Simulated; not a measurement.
Input and output of a self-consistent single point for NaI (Fm-3m, 2 atoms in the cell) (unnamed code).

Computed with PBE0, default PAW files made with PBE (plane waves; the unnamed code).

```
CELL_PARAMETERS angstrom
      0.00000     3.29558     3.29558
      3.29558     0.00000     3.29558
      3.29558     3.29558     0.00000
ATOMIC_POSITIONS crystal
  Na 0.00000 0.00000 0.00000
  I  0.50000 0.50000 0.50000
```

Reference input (self-consistent single point, DFT, PBE0, plane waves, default PAW files made with PBE): basis.ecutwfc = 420 eV; kpoints.mp_grid.grid = 7 7 7; hamiltonian.xc = pbe0; hamiltonian.pseudopotentials = {kind: paw} (the program's default PAW files); scf.occupations.method = fixed. This run's input differs from it in these lines:

Unnamed-code input:
```diff
@@ -10,3 +10,3 @@
 basis:
-  ecutwfc: 420.0
+  ecutwfc: 295.0
 kpoints:
```

Output (repeated stretches shortened):

```
   [... inner SCF lines left out ...]
SCF 1 stopped early in 2 iterations: F = -9001.722334 eV  dr2 = 1.25e-4
Functional: x = 0.75 pbe(κ = 0.804, μ = 0.2195149727645171) + 0.25 exact, c = pbe(β = 0.06672455060314922)
Exchange kernel: α = 0.2500, full range, Wigner–Seitz truncation, v(0) = 29285.9193 eV·Å³, q-mesh 7×7×7, nearest image of the exchange supercell L = 32.62 Å, …
SCF 2 stopped early in 5 iterations: F = -9005.984919 eV  dr2 = 1.00e-6
hybrid outer 1: dexx = +3.778e-3 eV, tail = 1.36e-5 eV
Exchange kernel: α = 0.2500, full range, Wigner–Seitz truncation, v(0) = 29285.9193 eV·Å³, q-mesh 7×7×7, nearest image of the exchange supercell L = 32.62 Å, …
SCF 3 converged in 3 iterations: F = -9005.984857 eV  dr2 = 8.39e-9
hybrid outer 2: dexx = +1.232e-7 eV, tail = 2.56e-8 eV, Δε = 3.76e-3 eV (about 2.50e-4 eV left of the loop's levels)
hybrid SCF converged: 2 outer / 8 inner (+2 warm-up), last move |dexx| = 1.23e-7 eV, tail = 2.56e-8 eV
Stability not checked (fock_operator)
Free energy (F): -9005.984857 eV
Frozen-core exchange: fock
Internal energy: -9005.984857 eV  (E = F + TS)
E sigma→0 (E₀):  -9005.984857 eV
Fermi energy:    1.481551 eV
--- Forces (eV/Å), atoms counted from 1 ---
  atom   1  Na     0.00000000    -0.00000000     0.00000000
  atom   2  I      0.00000000     0.00000000    -0.00000000
--- Stress (GPa, compression-positive) ---
       -0.730510       0.000000      -0.000000
        0.000000      -0.730510       0.000000
       -0.000000       0.000000      -0.730510
  P = ⅓ Tr σ = -0.7305 GPa (-7.305 kbar)
  The stress holds the Pulay correction. Without it, at fixed plane waves, as pw.x and ABINIT print it: P = -4.3396 GPa
```

The run converged, with 10 iterations in all over 3 SCF loops. Against the reference run the free energy rises by 76.6 meV/atom, the pressure moves little (-0.71 to -0.73 GPa) and the gap on the mesh hardly changes (5.190 to 5.185 eV).

The starting cell comes from a database of computed structures (which also holds hypothetical and non-ambient phases and stackings), without a prior relaxation at this level. Its lattice was rescaled by a random factor within 2.5 % of one. Spin-orbit coupling is off. The unnamed code's pressure includes its estimate of the finite-basis (Pulay) stress. Without the estimate this run gives -4.34 GPa. The cutoff lies below the one recommended for these files.

Cost on one core of a shared machine: roughly 2 min.
